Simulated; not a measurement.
Consider the surface energy of the Ta2SnN(0001) slab, the mean of its two faces. Reaction: 2 Ta2SnN (P6₃/mmc) → cell A.

Cell A: a slab of Ta2SnN (P6₃/mmc) cut along (0001), 8 atoms, hexagonal cell of 3.27 Å (9.3 Å²), symmetry P3m1, 11.4 Å thick under 16 Å of vacuum, in-plane vectors held at the crystal's; planes from bottom to top: (Sn | Ta | N | Ta) × 2, its two faces unlike (dipole correction applied); all atoms within 0.5 Å of the crystal's sites, so no reconstruction; the host is a structure built by hand that this text hasn't matched to a measured one; spin state with PBE: run without spin, k-point mesh 17×17×1.
```xyz
8
Lattice="3.2708 0.0000 0.0000 -1.6354 2.8326 0.0000 0.0000 0.0000 27.3496" Properties=species:S:1:pos:R:3 pbc="T T T"
Sn     0.0000     1.8884    14.8133
Sn     1.6354     0.9442     7.8578
Ta     0.0000     1.8884    19.2846
Ta     1.6354     0.9442    12.5174
Ta     1.6354     0.9442    17.1159
Ta     0.0000     1.8884    10.3141
N      0.0000     0.0000    18.2033
N      0.0000     0.0000    11.4099
```

Reference: Ta2SnN (P6₃/mmc), 8 atoms in the cell, a perfect crystal on lattice vectors that match the other cells'; this is a structure built by hand that this text hasn't matched to a measured one, k-point mesh 17×17×4 on the run's own vectors.

All numbers come from an electronic-structure code, plane waves with PAW, the program's default PAW set, cutoff 420 eV, 500 eV for r2SCAN. The structures are at rest with PBE, within the held lattices; other levels are single points on them. Neutral cells; Fermi-Dirac smearing of at most 0.10 eV in the solids, energies taken to zero width. The lattices are those relaxed with PBE, so at other levels the solids can be strained, which adds to the spread. A dispersion term (D3(BJ), or D4 for r2SCAN) was computed beside these levels and is taken off wherever the name lacks it. No zero-point or thermal terms. Cells are local rest points, mostly with their start's symmetry. Spin-orbit coupling is left out. Values are for these cell sizes.

Question: Estimate the value that PBE returns for this input.

Answer: 1.23 J/m², for 2 Ta2SnN (P6₃/mmc) → cell A.

Question: How does the value move with the functional?

Answer: 
| Functional | value (J/m²) | less PBE |
|---|---|---|
| r2SCAN | 1.39 | 0.16 |

The levels span 0.16 J/m², from PBE (1.23) to r2SCAN (1.39).
